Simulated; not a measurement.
Relaxed structure of a cell with a dislocation dipole in BaF2 (fluorite):

```xyz
72
Lattice="24.987 0.000 0.000 12.493 13.251 -2.209 0.000 0.000 4.417" Properties=species:S:1:pos:R:3 pbc="T T T"
Ba     0.005    -0.002     0.111
F      1.547    -0.004     2.296
F      4.632    -0.020     2.681
Ba     3.097     2.175     2.348
F      4.662     2.192     0.215
F     26.519     2.202     0.036
Ba     6.249     0.001     0.672
F      7.887     0.021     3.091
F     10.961    -0.001     3.518
Ba     9.406     2.212     3.452
F     10.937     2.204     1.336
F      7.651     2.262     1.018
Ba     6.070     4.458     0.275
F      8.210     4.454     3.452
F     11.057     4.461     3.872
Ba     9.429     6.609    -0.241
F     10.893     6.645    -2.505
F      7.475     6.511    -2.757
Ba    12.498    -0.002     1.294
F     14.040    -0.004     3.525
F     17.125    -0.020     3.140
Ba    15.591     2.175     3.474
F     17.155     2.192     1.189
F     14.026     2.202     1.369
Ba    12.522     4.412     1.637
F     14.102     4.424     3.853
F     17.111     4.343     3.440
Ba    15.574     6.652    -0.372
F     17.303     6.692    -2.469
F     14.055     6.624    -2.564
Ba    12.484     8.846    -2.322
F     13.983     8.809    -0.141
F     16.898     8.835     0.221
Ba    15.608    11.041     0.206
F     17.298    10.993    -1.853
F     14.054    11.044    -2.102
Ba    18.743     0.001     0.732
F     20.380     0.021     2.731
F     23.455    -0.001     2.304
Ba    21.899     2.212     2.370
F     23.430     2.204     0.069
F     20.144     2.262     0.387
Ba    18.563     4.458     1.130
F     20.703     4.454     2.370
F     23.551     4.461     1.949
Ba    21.923     6.609     1.646
F     23.387     6.645    -0.507
F     19.969     6.511    -0.255
Ba    18.876     8.779    -1.261
F     20.401     8.897     1.094
F     23.414     8.833     1.525
Ba    21.891    11.074     1.183
F     23.450    11.049    -0.916
F     20.303    11.042    -1.118
Ba    25.015     4.412    -0.233
F     26.595     4.424     1.969
F      4.617     4.343     2.382
Ba    28.067     6.652     1.777
F     29.796     6.692    -0.543
F     26.549     6.624    -0.449
Ba    24.977     8.846    -0.690
F     26.477     8.809     1.545
F     29.392     8.835     1.184
Ba    28.102    11.041     1.198
F     29.791    10.993    -1.160
F     26.548    11.044    -0.910
Ba    31.369     8.779    -1.752
F     32.894     8.897     0.311
F     10.921     8.833    -0.120
Ba    34.385    11.074     0.222
F     10.957    11.049    -2.096
F     32.796    11.042    -1.894
```

k-points: Γ-centred 1×1×5 mesh; occupations: Fermi-Dirac, 0.050 eV; spin polarisation not allowed. Spin-orbit coupling is left out.

**Question.** What energy per length of line does PBE give over the perfect cell, and how are the core atoms bonded?

**Answer.** 
- energy over the perfect cell per length of line (core and elastic energy of this array) = 0.491 eV/Å
- number of neighbours within 3.147 Å = 5 for 2 atoms, 6 for 10 atoms, 7 for 14 atoms, 8 for 40 atoms, 9 for 4 atoms, 10 for 2 atoms
- mean Ba-F distance (least to greatest) = 2.705 Å (2.472 to 3.001)
- mean F-F distance (least to greatest) = 3.021 Å (2.775 to 3.139)
- Kohn-Sham gap of the cell on its k-mesh = 6.06 eV
- weight of the highest filled level on the atoms near the cores = 0.97
- weight of the lowest empty level on the atoms near the cores = 0.39
